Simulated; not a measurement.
**A computed series for Ti3SiC2: pressure series**

The parent structure is Ti3SiC2 (space group P6_3/mmc, No. 194).

```yaml
crystal:
  lattice:
    - [3.04238, 0.00000, 0.00000]
    - [-1.52119, 2.63478, 0.00000]
    - [0.00000, 0.00000, 17.57708]
  atoms:
    - { symbol: Ti, position: [0.00000, 0.00000, 0.00000] }
    - { symbol: Ti, position: [0.00000, 0.00000, 0.50000] }
    - { symbol: Ti, position: [0.33333, 0.66667, 0.13496] }
    - { symbol: Ti, position: [0.66667, 0.33333, 0.63496] }
    - { symbol: Ti, position: [0.66667, 0.33333, 0.86504] }
    - { symbol: Ti, position: [0.33333, 0.66667, 0.36504] }
    - { symbol: Si, position: [0.00000, 0.00000, 0.25000] }
    - { symbol: Si, position: [0.00000, 0.00000, 0.75000] }
    - { symbol: C, position: [0.33333, 0.66667, 0.57218] }
    - { symbol: C, position: [0.66667, 0.33333, 0.07218] }
    - { symbol: C, position: [0.66667, 0.33333, 0.42782] }
    - { symbol: C, position: [0.33333, 0.66667, 0.92782] }
```

Cell and atoms are relaxed at each pressure.

The values are results of PBEsol/PAW, scalar-relativistic without spin-orbit coupling, not measurements.

```tsv
P (GPa)	V (Å³/atom)
-1.99	11.863
-0.99	11.801
3.00	11.569
7.00	11.359
15.00	10.989
30.00	10.427
50.01	9.845
75.00	9.283
100.00	8.836
```

### Question
Fit a third-order Birch–Murnaghan equation of state.

### Answer
Least squares on P(V) = (3B₀/2)[(V₀/V)^(7/3) − (V₀/V)^(5/3)]·[1 + (3/4)(B₀′ − 4)((V₀/V)^(2/3) − 1)] gives V₀ = 11.74 Å³/atom, B₀ = 200 GPa and B₀′ = 4.0.

Load acts through the strain it causes; cell and atoms are relaxed under it. Stability against distortions was not tested. Competing high-pressure phases were not computed. The final runs are not spin-polarised.
